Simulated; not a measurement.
# Response to strain and stress in CoSi2

Base system: CoSi2 in a hypothetical AlB2-type structure (space group P6/mmm, No. 191; relaxed with 0.1 eV smearing).

```yaml
crystal:
  lattice:
    - [4.11957, 0.00000, 0.00000]
    - [-2.05978, 3.56765, 0.00000]
    - [0.00000, 0.00000, 2.47911]
  atoms:
    - { symbol: Co, position: [0.00000, 0.00000, 0.00000] }
    - { symbol: Si, position: [0.33333, 0.66667, 0.50000] }
    - { symbol: Si, position: [0.66667, 0.33333, 0.50000] }
```

Cartesian axes are those of the cell as printed.

Atoms relax in every strained cell; under uniaxial strain the other cell strains are held at zero, under biaxial strain the out-of-plane vector relaxes, under stress the whole cell.

Calculations: DFT with PBEsol, PAW potentials and a 420 eV plane-wave cutoff, no SOC.

Candidates:
(a) biaxial strain +2.49 %, plane normal [001]
(b) uniaxial strain ε_xx = −5.72 %
(c) uniaxial strain ε_xx = +0.94 %
(d) biaxial strain +1.61 %, plane normal [001]

Base values:

```
Quantity   Result
--------  -------
Pressure  0.0 GPa
```

Order them by pressure, lowest first.

(a) biaxial strain +2.49 %, plane normal [001] (-4.8 GPa), (d) biaxial strain +1.61 %, plane normal [001] (-3.3 GPa), (c) uniaxial strain ε_xx = +0.94 % (-1.4 GPa), (b) uniaxial strain ε_xx = −5.72 % (11.0 GPa)

Each relaxation kept the symmetry of its starting cell; stability was not tested. Real CoSi2 crystallises in the cubic fluorite structure, not in this one. In one run the seeded moments were lost during the SCF. Run without spin polarisation: CoSi2.
